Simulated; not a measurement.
Structures of equal composition on the (111) surface of silicon: P on one of 4 surface atoms, no caps; P on one of 4 atoms under the surface, no caps. The slabs share one bottom face, and each structure is named by its start. These are constructed structures in small cells; real faces may alloy, dewet or reconstruct in larger ones, and not all known structures of the face are among them. Thin slabs, Fermi-Dirac smearing of 0.025 eV. Bottom of the slabs: built like the top, H on every dangling bond, free. Relaxed from the named starts with such symmetry as they have, on meshes of like density; energies extrapolated to zero smearing; spin only where a row says so; no spin-orbit coupling, no U. Brackets mark spin-polarised runs, whose order is one that fits the cell. Where a second, spin-polarised start was run, the lower counts.

Level of theory: PBE (plane waves to 420 eV, PAW).

Q: Rank these by energy per 1x1 cell (lowest first), as PBE gives it.

A: P on one of 4 surface atoms, no caps (0.000 eV [spin, net 1.0 μB per 2x2 cell, with antiparallel moments: 2.7 μB in absolute magnetisation]), P on one of 4 atoms under the surface, no caps (0.164 eV (like top atoms buckled by 0.9 Å) [spin, net 1.0 μB per 2x2 cell], a narrow gap of 0.12 eV by band count)
